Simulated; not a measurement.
Base system: HgSe in the zinc blende structure (space group F-43m, No. 216; a = 6.133 Å). Axes: x, y, z lie along the cube axes.

All numbers come from plane-wave PAW DFT at the PBEsol level (unnamed code 420 eV), scalar-relativistic without spin-orbit coupling.

Before the change:

- Pressure: 0.0 GPa
- Shortest interatomic distance: 2.656 Å
- Band gap: zero

It is then changed as follows: the cell is compressed by 0.91 % along x with no lateral relaxation, atoms relaxed at fixed cell.

Problem. Estimate the effect on the energy relative to the base, pressure, shortest interatomic distance and band gap.

Solution. The energy goes up by 0.5 meV/atom; the pressure (mean of the normal stresses, compression positive) goes from zero to 0.5 GPa; the shortest interatomic distance drops by 0.008 Å (2.656 Å → 2.648 Å); the band gap opens only to about 0.03 eV, as the strain splits the degenerate level at Γ where the bands touch.

Spin-orbit coupling, missing from the scalar runs, can matter with Hg. The cells carry an imposed strain or load. Whether these cells are dynamically stable was not tested. The final runs are not spin-polarised. The small gap is below the width of the smearing (0.05 eV). Unstrained HgSe is known as a zero-gap semimetal with inverted bands, so its zero gap here is not just the functional's error.
